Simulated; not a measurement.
Start of a relaxation of tetragonal indium (0 0 1) on alpha cristobalite (0 0 1) (film strained to the substrate, started from cuts of the bulks and a machine-learned relaxation; slabs Si14O32 and In20, which can lie off the formulas), prepared with a machine-learned potential:

```yaml
crystal:
  lattice:
    - [7.18852, 0.00000, 0.00614]
    - [0.00000, 7.18852, 0.00853]
    - [3.31551, -3.26576, 24.26165]
  atoms:
    - { symbol: Si, position: [0.10538, 0.10825, 0.23265] }
    - { symbol: Si, position: [0.60833, 0.60742, 0.23293] }
    - { symbol: Si, position: [0.74950, 0.02787, 0.08391] }
    - { symbol: Si, position: [0.25409, 0.53492, 0.08323] }
    - { symbol: Si, position: [0.42760, 0.85986, 0.15929] }
    - { symbol: Si, position: [0.92744, 0.36014, 0.15743] }
    - { symbol: Si, position: [0.35508, 0.35824, 0.30731] }
    - { symbol: Si, position: [0.85483, 0.85987, 0.30738] }
    - { symbol: O, position: [0.22931, 0.19282, 0.28011] }
    - { symbol: O, position: [0.73322, 0.69035, 0.28036] }
    - { symbol: O, position: [0.23184, 0.97179, 0.18370] }
    - { symbol: O, position: [0.73533, 0.47674, 0.18266] }
    - { symbol: O, position: [0.56974, 0.00462, 0.13044] }
    - { symbol: O, position: [0.07037, 0.50124, 0.12704] }
    - { symbol: O, position: [0.51689, 0.78164, 0.20920] }
    - { symbol: O, position: [0.01902, 0.28057, 0.20673] }
    - { symbol: O, position: [0.37178, 0.33629, 0.06194] }
    - { symbol: O, position: [0.86123, 0.83325, 0.05799] }
    - { symbol: O, position: [0.44160, 0.48173, 0.25966] }
    - { symbol: O, position: [0.93472, 0.98827, 0.26019] }
    - { symbol: O, position: [0.68487, 0.10331, 0.02844] }
    - { symbol: O, position: [0.20219, 0.61510, 0.02755] }
    - { symbol: O, position: [0.38972, 0.68477, 0.11359] }
    - { symbol: O, position: [0.88497, 0.18629, 0.11187] }
    - { symbol: Si, position: [0.94848, 0.23034, 0.52945] }
    - { symbol: Si, position: [0.45215, 0.72661, 0.52951] }
    - { symbol: Si, position: [0.60927, 0.17964, 0.38196] }
    - { symbol: Si, position: [0.11062, 0.68263, 0.38111] }
    - { symbol: Si, position: [0.29128, 0.99846, 0.45660] }
    - { symbol: Si, position: [0.79170, 0.49879, 0.45537] }
    - { symbol: O, position: [0.03933, 0.29639, 0.58643] }
    - { symbol: O, position: [0.55871, 0.79872, 0.58369] }
    - { symbol: O, position: [0.09928, 0.11630, 0.48136] }
    - { symbol: O, position: [0.59824, 0.61489, 0.47916] }
    - { symbol: O, position: [0.44408, 0.14064, 0.43081] }
    - { symbol: O, position: [0.94288, 0.64103, 0.42896] }
    - { symbol: O, position: [0.37246, 0.91089, 0.50637] }
    - { symbol: O, position: [0.87521, 0.41618, 0.50585] }
    - { symbol: O, position: [0.22655, 0.48931, 0.35708] }
    - { symbol: O, position: [0.72416, 0.98551, 0.35791] }
    - { symbol: O, position: [0.28461, 0.59657, 0.55410] }
    - { symbol: O, position: [0.76990, 0.09578, 0.54562] }
    - { symbol: O, position: [0.52350, 0.26245, 0.33236] }
    - { symbol: O, position: [0.02802, 0.76813, 0.33137] }
    - { symbol: O, position: [0.25115, 0.83368, 0.40828] }
    - { symbol: O, position: [0.75312, 0.32999, 0.40799] }
    - { symbol: In, position: [0.52861, 0.59482, 0.75084] }
    - { symbol: In, position: [0.73901, 0.17417, 0.72706] }
    - { symbol: In, position: [0.14578, 0.39217, 0.75912] }
    - { symbol: In, position: [0.36976, 0.99667, 0.74567] }
    - { symbol: In, position: [0.93405, 0.82678, 0.76012] }
    - { symbol: In, position: [0.51895, 0.25069, 0.59542] }
    - { symbol: In, position: [0.84632, 0.85457, 0.59217] }
    - { symbol: In, position: [0.15258, 0.12140, 0.64768] }
    - { symbol: In, position: [0.32805, 0.63537, 0.63956] }
    - { symbol: In, position: [0.88202, 0.50827, 0.65701] }
    - { symbol: In, position: [0.41214, 0.74227, 0.96386] }
    - { symbol: In, position: [0.63888, 0.37424, 0.00614] }
    - { symbol: In, position: [0.03668, 0.44583, 0.96595] }
    - { symbol: In, position: [0.23384, 0.10701, 0.01015] }
    - { symbol: In, position: [0.84867, 0.84642, 0.97237] }
    - { symbol: In, position: [0.41083, 0.35582, 0.87828] }
    - { symbol: In, position: [0.59427, 0.98248, 0.86503] }
    - { symbol: In, position: [0.00212, 0.14511, 0.86184] }
    - { symbol: In, position: [0.21237, 0.76808, 0.85954] }
    - { symbol: In, position: [0.79501, 0.52373, 0.84261] }
```

These are PBE (plane waves to 420 eV, PAW) values and carry that method's errors. Spin–orbit coupling is left out; the runs are not spin-polarised. Its k-point mesh 4×4×1, Fermi–Dirac width 0.05 eV.

Held fixed: cell quantities a, b, gamma; free forces relaxed under 0.04 eV/Å.

Q: What does it relax into, and how much energy is released?

A: The energy falls by 1.372 eV, and the end has space group P1.

```yaml
crystal:
  lattice:
    - [7.18713, 0.00086, -0.14157]
    - [0.00062, 7.18813, 0.07477]
    - [2.81610, -3.04150, 24.07195]
  atoms:
    - { symbol: Si, position: [0.07773, 0.13706, 0.23604] }
    - { symbol: Si, position: [0.58088, 0.62444, 0.22975] }
    - { symbol: Si, position: [0.72601, 0.05656, 0.08744] }
    - { symbol: Si, position: [0.22612, 0.56650, 0.08452] }
    - { symbol: Si, position: [0.39215, 0.89982, 0.15938] }
    - { symbol: Si, position: [0.90396, 0.39460, 0.15919] }
    - { symbol: Si, position: [0.35173, 0.37266, 0.30659] }
    - { symbol: Si, position: [0.84235, 0.86276, 0.30681] }
    - { symbol: O, position: [0.19026, 0.22780, 0.28718] }
    - { symbol: O, position: [0.69774, 0.71387, 0.27981] }
    - { symbol: O, position: [0.21713, 0.03532, 0.18523] }
    - { symbol: O, position: [0.71967, 0.52662, 0.17808] }
    - { symbol: O, position: [0.55750, 0.03387, 0.13684] }
    - { symbol: O, position: [0.07193, 0.52173, 0.13516] }
    - { symbol: O, position: [0.45802, 0.78468, 0.20760] }
    - { symbol: O, position: [0.96161, 0.30060, 0.21276] }
    - { symbol: O, position: [0.38361, 0.39800, 0.07250] }
    - { symbol: O, position: [0.85072, 0.86966, 0.07221] }
    - { symbol: O, position: [0.43686, 0.47155, 0.25323] }
    - { symbol: O, position: [0.93127, 0.98581, 0.25921] }
    - { symbol: O, position: [0.63642, 0.12130, 0.03265] }
    - { symbol: O, position: [0.13824, 0.58787, 0.02633] }
    - { symbol: O, position: [0.32947, 0.76359, 0.10612] }
    - { symbol: O, position: [0.85406, 0.23768, 0.10924] }
    - { symbol: Si, position: [0.96226, 0.23411, 0.53220] }
    - { symbol: Si, position: [0.47141, 0.71891, 0.52317] }
    - { symbol: Si, position: [0.61447, 0.18494, 0.37999] }
    - { symbol: Si, position: [0.11710, 0.69165, 0.38115] }
    - { symbol: Si, position: [0.29736, 0.01884, 0.45597] }
    - { symbol: Si, position: [0.80316, 0.49866, 0.45296] }
    - { symbol: O, position: [0.03652, 0.31138, 0.59218] }
    - { symbol: O, position: [0.57596, 0.79843, 0.57848] }
    - { symbol: O, position: [0.12792, 0.15472, 0.48479] }
    - { symbol: O, position: [0.62443, 0.63714, 0.47165] }
    - { symbol: O, position: [0.46016, 0.14974, 0.43055] }
    - { symbol: O, position: [0.97705, 0.62474, 0.43129] }
    - { symbol: O, position: [0.37991, 0.91244, 0.50433] }
    - { symbol: O, position: [0.85685, 0.40805, 0.50798] }
    - { symbol: O, position: [0.26556, 0.52527, 0.35687] }
    - { symbol: O, position: [0.73122, 0.99332, 0.35826] }
    - { symbol: O, position: [0.31351, 0.56950, 0.53743] }
    - { symbol: O, position: [0.81165, 0.06810, 0.54277] }
    - { symbol: O, position: [0.51722, 0.25580, 0.32865] }
    - { symbol: O, position: [0.00536, 0.74688, 0.33044] }
    - { symbol: O, position: [0.23094, 0.87191, 0.40627] }
    - { symbol: O, position: [0.76090, 0.34091, 0.40286] }
    - { symbol: In, position: [0.53998, 0.59533, 0.78132] }
    - { symbol: In, position: [0.74075, 0.19064, 0.74619] }
    - { symbol: In, position: [0.17825, 0.42089, 0.74766] }
    - { symbol: In, position: [0.38621, 0.95901, 0.74254] }
    - { symbol: In, position: [0.93721, 0.77212, 0.74215] }
    - { symbol: In, position: [0.53143, 0.11273, 0.59342] }
    - { symbol: In, position: [0.89489, 0.79500, 0.57683] }
    - { symbol: In, position: [0.10298, 0.08336, 0.65711] }
    - { symbol: In, position: [0.26107, 0.51627, 0.62089] }
    - { symbol: In, position: [0.72887, 0.48535, 0.65367] }
    - { symbol: In, position: [0.50469, 0.68631, 0.94245] }
    - { symbol: In, position: [0.66603, 0.43858, 0.02736] }
    - { symbol: In, position: [0.06165, 0.33230, 0.96208] }
    - { symbol: In, position: [0.33127, 0.10390, 0.03038] }
    - { symbol: In, position: [0.99527, 0.82160, 0.99254] }
    - { symbol: In, position: [0.42068, 0.29985, 0.86854] }
    - { symbol: In, position: [0.66692, 0.95315, 0.85900] }
    - { symbol: In, position: [0.05822, 0.10816, 0.83103] }
    - { symbol: In, position: [0.16624, 0.73942, 0.86956] }
    - { symbol: In, position: [0.83471, 0.48040, 0.85860] }
```
